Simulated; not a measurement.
Take Pt in the fcc (Cu type) structure (space group Fm-3m, No. 225; a = 3.972 Å; relaxed with 0.1 eV smearing) as the base. Axes: x, y, z lie along the cube axes.

(Cell as relaxed with PBE.)

Levels (PAW, earlier PAW set): PBE (420 eV, spin-orbit coupling left out); r2SCAN (500 eV, scalar-relativistic without spin-orbit coupling).

Each level relaxes its own structure.

```csv
base,PBE,r2SCAN
volume per atom,15.66 Å³,15.31 Å³
lattice parameter a,397.2 pm,394.2 pm
band gap,zero,zero
```

Modification: biaxial strain −1.46 %, plane normal [001], relaxed out of plane (Cartesian); in-plane vectors clamped, the third vector and the atoms free.

```tsv
quantity	PBE	r2SCAN
ratio −ε⊥/ε∥	1.40	?
mean in-plane stress (compression positive)	+3.7 GPa	?
band gap	zero	?
```

Problem. What does r2SCAN give?

Solution. 
- ratio −ε⊥/ε∥, r2SCAN: 1.42
- mean in-plane stress (compression positive), r2SCAN: +3.9 GPa
- band gap, r2SCAN: zero

PBE's in-plane stress lies 0.2 GPa below r2SCAN's; the two agree on the band gap. Neither level is exact; r2SCAN is the comparison here, not a measurement.

Whether these cells are dynamically stable was not tested. The final runs are not spin-polarised.
